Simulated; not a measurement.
This concerns the surface energy of the Ag(111) slab, the mean of its two faces. Reaction: 9 Ag (fcc) → cell A.

A: a slab of Ag (fcc, Fm-3m) cut along (111), 9 atoms, hexagonal cell of 2.93 Å (7.4 Å²), symmetry P-3m1, 19.1 Å thick under 16 Å of vacuum, in-plane vectors held at the crystal's; planes from bottom to top: Ag × 9; all atoms within 0.5 Å of the crystal's sites, so no reconstruction; spin state with PBE: run without spin.

Setting: static, neutral cells (PAW) whose structures rest at the PBE level. The program runs with its default PAW set. Other levels take these structures. The lattices are those relaxed with PBE, so at other levels the solids can be strained, which adds to the spread. A dispersion term (D3(BJ), or D4 for r2SCAN) was computed beside these levels and is taken off wherever the name lacks it.

Measured surface energy, not of this face alone: 1.25 J/m² (liquid surface tension extrapolated to 0 K by a phenomenological method; average over faces; as tabulated in Patra and co-workers, 2017, arXiv:1702.08515). It is no value for one ideal face, so it sets the scale and ranks no level.

Q: What do the levels (PBE, LDA, PBEsol, RPBE, r2SCAN) give beside the measured value?

A: 
| Level | computed (J/m²) | computed less measured |
|---|---|---|
| PBE | 0.76 | -0.49 |
| LDA | 1.15 | -0.10 |
| PBEsol | 1.01 | -0.24 |
| RPBE | 0.57 | -0.68 |
| r2SCAN | 0.93 | -0.32 |

The levels span 0.58 J/m², from RPBE (0.57) to LDA (1.15).
